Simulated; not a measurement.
**BaAl₂O₄ (C2, No. 5, 14 atoms in the cell; start mp-1228007; a measured phase of this formula has another space group)**

All values below come from dielectric-dependent PBEsol hybrid (plane waves, PAW).

Numerical settings: plane-wave cutoff 460 eV, 4×4×2 k mesh (along the axes of the cell as run), Fermi–Dirac smearing 0.01 eV, exact-exchange fraction 0.325 as found, scalar-relativistic PAW data made under PBE.

Cell (relaxed with PBEsol):

```xyz
14
Lattice="4.4931 -2.5954 -0.0026 4.4931 2.5954 -0.0026 -0.1052 0.0000 8.8682" Properties=species:S:1:pos:R:3 pbc="T T T"
Ba     4.4622     2.5794     2.2166
Ba     4.4188     2.5794     6.6464
Al     5.9462    -0.0505     3.9550
Al     2.9348    -0.0505     4.9081
Al     2.9001    -0.0265     8.3910
Al     5.9809    -0.0265     0.4721
O      5.9611    -0.1735     2.2127
O      2.9199    -0.1735     6.6503
O      2.8690     1.6639     4.5157
O      6.0119     1.6639     4.3473
O      4.4405    -0.8158     4.4315
O      1.4635     0.9188     8.7534
O      7.4175     0.9188     0.1096
O      4.4931     0.7886    -0.0026
```

```
Property                                      Result
-------------------------------------------  -------
band gap                                     6.96 eV
smallest direct gap on the k points sampled  7.16 eV
```

Note: cell and atoms aren't relaxed at this level (largest force component 0.38 eV/Å, pressure -3.5 GPa).

Spin–orbit coupling is not included.

Computed values are for the static lattice.

A start named mp-… is a Materials Project structure, which need not be a measured phase.

The program is a first-principles code.
